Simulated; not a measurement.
The reference is BN in the zinc blende structure (space group F-43m, No. 216; a = 3.605 Å). Axes: x, y, z lie along the cube axes.

It is then changed as follows: a free-standing slab of 1 layer (2 atoms, 2 a layer) is cut normal to [110], with 15 Å of vacuum and the in-plane cell held at bulk. The atoms are then relaxed, and the layer turns into flat, straight B–N chains with bonds of 1.27 Å, 3.61 Å apart.

The values are results of PBEsol (plane waves to 420 eV, PAW, spin-orbit coupling left out), earlier PAW set, not measurements.

Problem. Give the band edges at the high-symmetry points of the new zone, measured from its valence-band maximum.

Solution. 
```
point  valence edge (eV)  conduction edge (eV)
-----  -----------------  --------------------
Γ                  -3.36                  4.65
X                   0.00                  3.59
Z                  -3.82                  7.58
U                  -0.30                  2.96
```

The gap is 2.96 eV, indirect, X → U.

Stability against distortions was not tested. X is the zone-edge point along the chains, Z the one across them in the plane, and U the zone corner between the two.

The program is a quantum-chemistry and plane-wave code.
